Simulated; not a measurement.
The reference is CoSi$_{2}$ (space group Fm-3m, No. 225; a = 5.360 Å; non-magnetic).

The other end (x = 1) is HgSi2 (space group Fm-3m, No. 225; a hypothetical phase, not in the database extracts checked): 21.63 Å³/atom, gap zero; this end may not be an ambient phase.

Level of theory: PBE (PAW; 420 eV plane waves; no SOC).

It is then changed as follows: Hg replaces 25.0 % of the Co, ordered in a cell of 12 atoms (starting symmetry Pmmm) and fully relaxed.

Tabulated Pauling electronegativity and covalent radius: Co 1.88, 1.26 Å; Hg 2.00, 1.32 Å.

Starting cell:

```xyz
12
Lattice="0.0000 -2.8251 -2.8251 -5.6501 0.0000 0.0000 0.0000 5.6501 -5.6501" Properties=species:S:1:pos:R:3 pbc="T T T"
Co     0.0000     0.0000     0.0000
Co    -2.8251     2.8251    -5.6501
Hg     0.0000     2.8251    -2.8251
Co    -2.8251     0.0000    -2.8251
Si    -4.2376     4.2376    -7.0626
Si    -1.4125     4.2376    -4.2376
Si    -4.2376     1.4125    -4.2376
Si    -1.4125     1.4125    -1.4125
Si    -1.4125     4.2376    -7.0626
Si    -4.2376     4.2376    -4.2376
Si    -1.4125     1.4125    -4.2376
Si    -4.2376     1.4125    -1.4125
```

Question: How does this affect the mixing energy, mean first-shell distances and deviation of the volume from the linear?

Answer: The mixing energy is +0.03 eV/atom (to 0.01 eV only: unlike meshes or grids) (against an end that may be hypothetical); the mean first-shell distances amounts to Co–Si 2.359 Å (end compound 2.321 Å), Hg–Si 2.633 Å (end compound 2.762 Å); the deviation of the volume from the linear (Vegard-type) interpolation is -3.4 %.

Each cell is one ordered arrangement of few atoms, which overstates ordering effects compared with a random alloy. No phonon test of stability was made. Seeded moments were not kept for x(Hg) = 0.25, 12 atoms, Pmmm and the base. All final runs are without spin polarisation. An odd electron count without spin: Co3HgSi8 and CoSi2.
